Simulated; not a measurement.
**Effect of tensor shear ε_xy = +0.68 % on MoSi2**

The reference is MoSi₂ (space group I4/mmm, No. 139; a = 3.217 Å, c = 7.873 Å). Axes: x, y, z lie along a, b, c of the conventional cell.

Perturbation: a pure shear with ε_xy = ε_yx = 0.0068, atoms relaxed at fixed cell.

Method: Kohn–Sham DFT with the PBE functional, run with PAW and 420 eV plane waves, no SOC. k-mesh 20×20×20 (Γ-centred); smearing 0.05 eV (Fermi–Dirac).

The space group changes from I4/mmm (No. 139) to Fmmm (No. 69) and the shortest interatomic distance stays 2.596 Å. The energy goes up by 1.5 meV/atom and the band gap remains zero. The stress (xx, yy, zz, yz, xz, xy; compression positive) is (0.1, 0.1, 0.0, 0.0, 0.0, -2.6) GPa (rough).

Without a gap, meshes like the base's 20×20×20 leave anisotropic stresses uncertain by several tenths of a GPa, and small strain energies with them. The cells carry an imposed strain or load. Whether these cells are dynamically stable was not tested. All final runs are without spin polarisation.
